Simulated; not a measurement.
A self-consistent single point of NiPtF₆ (R3, 8 atoms in the cell) with the unnamed code.

Method: PBEsol, harder PAW files (source: dft) made with PBE (plane waves; the unnamed code).

The change in words: lattice scaled by 0.98; basis.ecutwfc: 420 eV → 2100 eV; hamiltonian.pseudopotentials: {kind: paw} (the program's default PAW files) → {kind: paw, source: dft}. Reference geometry:
```yaml
crystal:
  lattice:
    - [2.46330, 1.42219, 4.56441]
    - [-2.46330, 1.42219, 4.56441]
    - [0.00000, -2.84437, 4.56441]
  atoms:
    - { symbol: Ni, position: [0.00365, 0.00365, 0.00365], spin: 2.0 }
    - { symbol: Pt, position: [0.50000, 0.50000, 0.50000] }
    - { symbol: F, position: [0.90388, 0.25259, 0.59311] }
    - { symbol: F, position: [0.09612, 0.74741, 0.40689] }
    - { symbol: F, position: [0.59311, 0.90388, 0.25259] }
    - { symbol: F, position: [0.40689, 0.09612, 0.74741] }
    - { symbol: F, position: [0.25259, 0.59311, 0.90388] }
    - { symbol: F, position: [0.74741, 0.40689, 0.09612] }
```
(The spins are starting values, not results.)

Reference input (self-consistent single point, DFT, PBEsol, plane waves, default PAW files made with PBE): basis.ecutwfc = 420 eV; kpoints.mp_grid.grid = 3 3 3; hamiltonian.xc = pbesol; hamiltonian.pseudopotentials = {kind: paw} (the program's default PAW files); magnetization.spin_polarized = true; scf.occupations.method = fermi_dirac; scf.occupations.width = 0.02 eV. This run's input differs from it in these lines:

Unnamed-code input:
```diff
@@ -2,16 +2,16 @@
   lattice:
-    - [2.463300, 1.422187, 4.564408]
-    - [-2.463300, 1.422187, 4.564408]
-    - [0.000000, -2.844374, 4.564408]
+    - [2.414034, 1.393743, 4.473120]
+    - [-2.414034, 1.393743, 4.473120]
+    - [0.000000, -2.787487, 4.473120]
   atoms:
-    - { symbol: Ni, position_ang: [-0.000000, -0.000000, 0.049994], spin: 2.0 }
-    - { symbol: Pt, position_ang: [0.000000, 0.000000, 6.846612] }
-    - { symbol: F, position_ang: [1.604323, -0.042310, 7.985797] }
-    - { symbol: F, position_ang: [-1.604323, 0.042310, 5.707427] }
-    - { symbol: F, position_ang: [-0.765520, 1.410539, 7.985797] }
-    - { symbol: F, position_ang: [0.765520, -1.410539, 5.707427] }
-    - { symbol: F, position_ang: [-0.838803, -1.368229, 7.985797] }
-    - { symbol: F, position_ang: [0.838803, 1.368229, 5.707427] }
+    - { symbol: Ni, position_ang: [0.000000, -0.000000, 0.048994], spin: 2.0 }
+    - { symbol: Pt, position_ang: [0.000000, -0.000001, 6.709680] }
+    - { symbol: F, position_ang: [1.572236, -0.041464, 7.826081] }
+    - { symbol: F, position_ang: [-1.572236, 0.041463, 5.593279] }
+    - { symbol: F, position_ang: [-0.750209, 1.382328, 7.826081] }
+    - { symbol: F, position_ang: [0.750209, -1.382329, 5.593279] }
+    - { symbol: F, position_ang: [-0.822027, -1.340865, 7.826081] }
+    - { symbol: F, position_ang: [0.822027, 1.340864, 5.593279] }
 basis:
-  ecutwfc: 420.0
+  ecutwfc: 2100.0
 kpoints:
@@ -20,3 +20,3 @@
   xc: pbesol
-  pseudopotentials: { kind: paw }
+  pseudopotentials: { kind: paw, source: dft }
 magnetization:
```

Output (repeated stretches shortened):

```
SCF iter   1: F=—  HF=-23022.930231 eV  |F-HF|=—  |Δ(HF+E_count)|=         —  Δρ=2.40e-1 (↑1.03e-1 ↓2.40e-1)  dr2=9.33e1  dr2_m=5.29e0  M=0.083 μB ∫|m|=0.133 μB  β_m=0.30  ethr=3.10e-3  ⟨swp⟩=6.4  Hψ=2285  notcnv=0
Mixer restart at iter 1: flushing history
all-band conjugate gradients solve this SCF's bands
preconditioner: auto → Kerker (q_TF=auto, 2.663 Å⁻¹)
spin=Collinear: Kerker preconditioning applied to the charge; magnetization (m = ρ↑ − ρ↓) channel mixes plain (no charge-response kernel on spin).
   [... lines left out ...]
SCF iter  12: F=—  HF=-23014.696069 eV  |F-HF|=—  |Δ(HF+E_count)|=   5.48e-7  Δρ=4.85e-6 (↑4.63e-6 ↓4.85e-6)  dr2=6.51e-8  dr2_m=1.31e-9  M=2.000 μB ∫|m|=2.070 μB  β_m=0.77  ethr=1.17e-9  ⟨swp⟩=2.0  Hψ=854  notcnv=0  defer=47
SCF iter  13: F=-23014.696069 eV  HF=-23014.696069 eV  |F-HF|=2.84e-9  |Δ(HF+E_count)|=   5.25e-8  Δρ=2.52e-6 (↑1.70e-6 ↓2.52e-6)  dr2=1.24e-8  dr2_m=6.01e-10  M=2.000 μB ∫|m|=2.070 μB  ethr=8.34e-11  ⟨swp⟩=10.8  Hψ=2820  notcnv=0
SCF 1 converged in 13 iterations: F = -23014.696069 eV  dr2 = 1.24e-8
Magnetization: 2.0000 μB (40.0000 up, 38.0000 down)
Absolute magnetization: 2.0735 μB (∫|ρ↑−ρ↓|, with the PAW one-centre terms)
Spin contamination: 0.0104 ħ² per cell (⟨S²⟩ above its minimum at these occupations)
Per-site moments (μB) at R_I (Å): [(1.5642531557924098, 0.7918149788777827), (0.04866659601706104, 0.7956008477840131), (0.04761823662384001, 0.7956008477840132), (0.052981569292703604, 0.791814978877783), (0.04761823662383985, 0.7956008477840136), [...]
Free energy (F): -23014.696069 eV
Internal energy: -23014.696069 eV  (E = F + TS)
E sigma→0 (E₀):  -23014.696069 eV
Fermi energy:    7.644257 eV
--- Forces (eV/Å), atoms counted from 1 ---
  atom   1  Ni    -0.00000000     0.00000003    -0.71499670
   [... lines left out ...]
  atom   8  F     -0.02872418     0.37818149    -0.13522968
--- Stress (GPa, compression-positive) ---
        6.581113      -0.000006      -0.000000
        0.000006       6.581113       0.000000
        0.000000       0.000000       6.559173
  P = ⅓ Tr σ = 6.5738 GPa (65.738 kbar)
  The stress holds the Pulay correction. Without it, at fixed plane waves, as pw.x and ABINIT print it: P = 6.5439 GPa
```

The run converged in 13 iterations. Against the reference run the pressure goes from -2.76 to 6.57 GPa, the largest force goes from 0.566 to 0.715 eV/Å, the gap on the mesh goes from 0.989 to 1.102 eV and the size of the net moment stays at 0.25 μB/atom.

The starting cell comes from a database of computed structures (which also holds hypothetical and non-ambient phases and stackings), without a prior relaxation at this level. Its lattice was rescaled by up to half a per cent. One atom was moved a little off its site on purpose. For this run, on top of that: lattice scaled by 0.98. Spin-orbit coupling is off. With one magnetic atom in the cell only a parallel order is possible. The unnamed code's pressure includes its estimate of the finite-basis (Pulay) stress.

Cost on one core of a shared machine: roughly 50 s.
